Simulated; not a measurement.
## Response to strain in ZrSe2

The parent structure is ZrSe₂ in the CdI2 type structure (space group P-3m1, No. 164; layered, stacked along the Cartesian z axis).

```xyz
3
Lattice="3.7351 0.0000 0.0000 -1.8675 3.2347 0.0000 0.0000 0.0000 6.0315" Properties=species:S:1:pos:R:3 pbc="T T T"
Zr     0.0000     0.0000     0.0000
Se     0.0000     2.1564     1.5988
Se     1.8675     1.0782     4.4328
```

Cartesian axes are those of the cell as printed.

Strains are applied to the cell and any free atomic positions relax.

All numbers come from PBE-D3(BJ), PAW, 420 eV (scalar-relativistic without spin-orbit coupling).

Notes on the quantities. energy relative to the base: free energy F; pressure: mean of the normal stresses, compression positive.

```csv
variant,energy relative to the base,largest internal atomic displacement,pressure
base,0 meV/atom,–,0.0 GPa
tensor shear ε_xz = +1.14 %,+0.6 meV/atom,0.034 Å,0.0 GPa
tensor shear ε_xz = +1.71 %,+1.4 meV/atom,0.051 Å,0.1 GPa
tensor shear ε_xz = +0.86 %,+0.3 meV/atom,0.026 Å,0.0 GPa
tensor shear ε_xz = +0.57 %,+0.2 meV/atom,0.017 Å,0.0 GPa
tensor shear ε_xz = +0.29 %,0.0 meV/atom,–,0.0 GPa
tensor shear ε_xz = +1.43 %,+1.0 meV/atom,0.042 Å,0.0 GPa
tensor shear ε_xz = +2.00 %,+1.9 meV/atom,0.059 Å,0.1 GPa
```

Whether these cells are dynamically stable was not tested. All final runs are without spin polarisation.
